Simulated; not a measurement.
Band structure of Sc (P1, 4 atoms in the cell).

```
CELL_PARAMETERS angstrom
      3.29985     0.00000     0.00000
     -1.64993     2.85775     0.00000
      0.00000     0.00000    10.61729
ATOMIC_POSITIONS crystal
  Sc 0.98893 0.98007 0.00224
  Sc 0.01735 0.00954 0.50083
  Sc 0.35750 0.70840 0.24423
  Sc 0.63623 0.30200 0.75270
```

Method of the run: PBEsol, PAW files made with PBE (plane waves).

Settings: kpoints.mp_grid.grid = 8 8 2; hamiltonian.xc = pbesol; hamiltonian.pseudopotentials = {kind: paw} (the program's default PAW files); scf.occupations.method = cold; scf.occupations.width = 0.136 eV; kpoints.band_path.npoints = 6.

The starting cell was generated: these elements placed on a structure prototype, without a prior relaxation; it need not be a known phase or ordering of this composition. Its atoms were displaced at random from the sites of space group no. 194.

Levels in eV from the Fermi level, bands 19 to 26:
```
point     19     20     21     22     23     24    25    26
-----  -----  -----  -----  -----  -----  -----  ----  ----
Γ      -3.66  -1.71   0.31   0.74   0.87   1.45  1.45  1.49
M      -1.22  -1.20  -0.44  -0.28  -0.25   0.25  0.72  1.13
K      -0.62  -0.45  -0.42  -0.30  -0.28  -0.15  0.24  0.48
A      -2.36  -2.34   0.30   0.46   1.26   1.41  1.53  1.54
L      -1.35  -1.30  -0.40  -0.39   0.05   0.06  0.98  1.09
H      -0.51  -0.50  -0.49  -0.44  -0.34  -0.33  0.53  0.55
```

Bands cross the Fermi level along this path, so the cell is metallic at this level.

Keys are those of the program.
